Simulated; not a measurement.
**NaFeAs: magnetic orders**

Consider NaFeAs (space group P4/nmm, No. 129; non-magnetic; a cell from a computed database, its experimental status unchecked).

```yaml
crystal:
  lattice:
    - [3.86240, 0.00000, 0.00000]
    - [0.00000, 3.86240, 0.00000]
    - [0.00000, 0.00000, 6.85618]
  atoms:
    - { symbol: Na, position: [0.00000, 0.50000, 0.34761] }
    - { symbol: Na, position: [0.50000, 0.00000, 0.65239] }
    - { symbol: Fe, position: [0.00000, 0.00000, 0.00000] }
    - { symbol: Fe, position: [0.50000, 0.50000, 0.00000] }
    - { symbol: As, position: [0.50000, 0.00000, 0.18482] }
    - { symbol: As, position: [0.00000, 0.50000, 0.81518] }
```

Each order is relaxed in cell and atoms; arrows give the starting signs on the magnetic atoms.

Calculations: plane-wave PAW DFT at the PBEsol level (unnamed code 420 eV), without spin-orbit coupling.

Notes on the quantities. energy relative to the base: σ→0; to 0.01 eV only: unlike meshes or grids; space group: of the atoms, moments ignored.

| change | volume per atom | largest site moment | energy relative to the base | space group |
|---|---|---|---|---|
| base | 17.05 Å³ | 0.00 μB | 0.00 eV/atom | P4/nmm (No. 129) |
| ↑↓ start, q = (0, 0, 0), 6 atoms | 17.18 Å³ | 0.90 μB | 0.00 eV/atom | P4/nmm (No. 129) |
| ↑↓↑↓ start, q = (1/2, 1/2, 1/2), 12 atoms | 17.16 Å³ | 1.21 μB | -0.01 eV/atom | Cmme (No. 67) |
| non-magnetic | 17.05 Å³ | – | 0.00 eV/atom | P4/nmm (No. 129) |
| ↑↓↓↑ start, q = (0, 0, 1/2), 12 atoms | 17.07 Å³ | 0.35 μB | 0.00 eV/atom | P4/nmm (No. 129) |

Other magnetic orders, which the real material may have, were not ruled out. No phonon test of stability was made. Starting moments died away, wholly or in part, for the base and ↑↓↓↑ start, q = (0, 0, 1/2), 12 atoms; another magnetic solution may exist. Spin-polarised in the final run: ↑↓ start, q = (0, 0, 0), 6 atoms, ↑↓↑↓ start, q = (1/2, 1/2, 1/2), 12 atoms and ↑↓↓↑ start, q = (0, 0, 1/2), 12 atoms; the other runs are not.
